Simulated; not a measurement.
# Rock-salt SiC (model structure): properties by level of theory

```json
[
 {"level (code)": "LDA", "lattice constant a (Å)": "4.006", "formation enthalpy (eV/atom)": "0.383"},
 {"level (code)": "PBE-D4", "lattice constant a (Å)": "4.020", "formation enthalpy (eV/atom)": "0.390"},
 {"level (code)": "rVV10", "lattice constant a (Å)": "4.078", "formation enthalpy (eV/atom)": "0.679"},
 {"level (code)": "r²SCAN-D4", "lattice constant a (Å)": "4.016", "formation enthalpy (eV/atom)": "0.474"},
 {"level (code)": "r²SCAN+rVV10", "lattice constant a (Å)": "4.024", "formation enthalpy (eV/atom)": "0.478"}
]
```

The program's density-functional and Hartree–Fock values are scalar-relativistic unless marked +SOC, with PAW data made under PBE.

The computed numbers hold no vibrational or temperature effects.

A model structure was made by putting elements into a prototype or built by hand; it is no filed structure, need not be a known phase, and can be a saddle point held by its symmetry.

The program is a first-principles code.
